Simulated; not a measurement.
## RbCl: pressure series

The parent structure is RbCl in the rock salt structure (space group Fm-3m, No. 225; a = 6.698 Å).

Cell and atoms are relaxed at each pressure.

Calculations: PBE, no spin-orbit coupling.

```json
[
 {"variant": "base", "electron mass": "0.44 mₑ (at Γ)", "band gap": "4.84 eV", "gap character": "direct at Γ", "lattice parameter a": "669.8 pm", "width of the top valence band": "0.29 eV"},
 {"variant": "pressure −2 GPa", "electron mass": "0.49 mₑ (at Γ)", "band gap": "4.10 eV", "gap character": "direct at Γ", "lattice parameter a": "734.3 pm", "width of the top valence band": "0.19 eV"},
 {"variant": "pressure −1 GPa", "electron mass": "0.45 mₑ (at Γ)", "band gap": "4.58 eV", "gap character": "direct at Γ", "lattice parameter a": "689.4 pm", "width of the top valence band": "0.23 eV"},
 {"variant": "pressure 3 GPa", "electron mass": "0.41 mₑ (at Γ)", "band gap": "5.32 eV", "gap character": "direct at Γ", "lattice parameter a": "637.9 pm", "width of the top valence band": "0.43 eV"},
 {"variant": "pressure 7 GPa", "electron mass": "0.39 mₑ (at Γ)", "band gap": "5.74 eV", "gap character": "direct at Γ", "lattice parameter a": "614.6 pm", "width of the top valence band": "0.57 eV"},
 {"variant": "pressure 15 GPa", "electron mass": "1.2 mₑ along k, 0.42 mₑ across (at X)", "band gap": "5.61 eV", "gap character": "direct at X", "lattice parameter a": "587.4 pm", "width of the top valence band": "0.82 eV"},
 {"variant": "pressure 30 GPa", "electron mass": "1.2 mₑ along k, 0.38 mₑ across (at X)", "band gap": "4.86 eV", "gap character": "direct at X", "lattice parameter a": "558.8 pm", "width of the top valence band": "1.41 eV"},
 {"variant": "pressure 50 GPa", "electron mass": "1.2 mₑ along k, 0.35 mₑ across (at X)", "band gap": "3.88 eV", "gap character": "direct at X", "lattice parameter a": "536.1 pm", "width of the top valence band": "2.19 eV"},
 {"variant": "pressure 75 GPa", "electron mass": "1.2 mₑ along k, 0.33 mₑ across (at X)", "band gap": "2.81 eV", "gap character": "direct at X", "lattice parameter a": "517.4 pm", "width of the top valence band": "3.05 eV"},
 {"variant": "pressure 100 GPa", "electron mass": "1.2 mₑ along k, 0.31 mₑ across (at X)", "band gap": "1.87 eV", "gap character": "direct at X", "lattice parameter a": "503.9 pm", "width of the top valence band": "3.81 eV"}
]
```

Load acts through the strain it causes; cell and atoms are relaxed under it. Masses are band curvatures over ±0.01 Å⁻¹ around the edge. Along k means along the line from Γ to the band edge. Stability against distortions was not tested. No other phases were tried under pressure.
